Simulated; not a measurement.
PBE against r2SCAN: MgO, isotropic strain +2.68 %

Base system: MgO in the rock salt structure (space group Fm-3m, No. 225; a = 4.254 Å).

(Cell as relaxed with PBE.)

Levels (PAW, earlier PAW set): PBE (420 eV, without spin-orbit coupling); r2SCAN (500 eV, no spin-orbit coupling).

Each level relaxes its own structure.

```tsv
base	PBE	r2SCAN
volume per atom	9.63 Å³	9.31 Å³
lattice parameter a	8.040 bohr	7.951 bohr
band gap	4.46 eV	5.68 eV
```

The change: every lattice vector is stretched by 2.68 %; the atoms relax in the strained cell.

```tsv
quantity	PBE	r2SCAN
electron mass (principal values)	0.31 mₑ (at Γ)	[?]
band gap	3.76 eV	[?]
gap character	direct at Γ	[?]
energy relative to the base (free energy F)	+27 meV/atom	[?]
```

Question: Predict the r2SCAN column.

Answer: 
- electron mass (principal values), r2SCAN: 0.34 mₑ (at Γ)
- band gap, r2SCAN: 4.91 eV
- gap character, r2SCAN: direct at Γ
- energy relative to the base (free energy F), r2SCAN: +29 meV/atom

PBE's band gap lies 1.15 eV below r2SCAN's; PBE's energy relative to the base lies 2.1 meV/atom below r2SCAN's; the two agree on the gap character. Neither level is exact; r2SCAN is the comparison here, not a measurement.

Effective masses come from finite differences of ±0.01 Å⁻¹. One number stands for values within 4 % of each other. Semilocal Kohn–Sham gaps tend to fall short of experiment. No phonon test of stability was made.
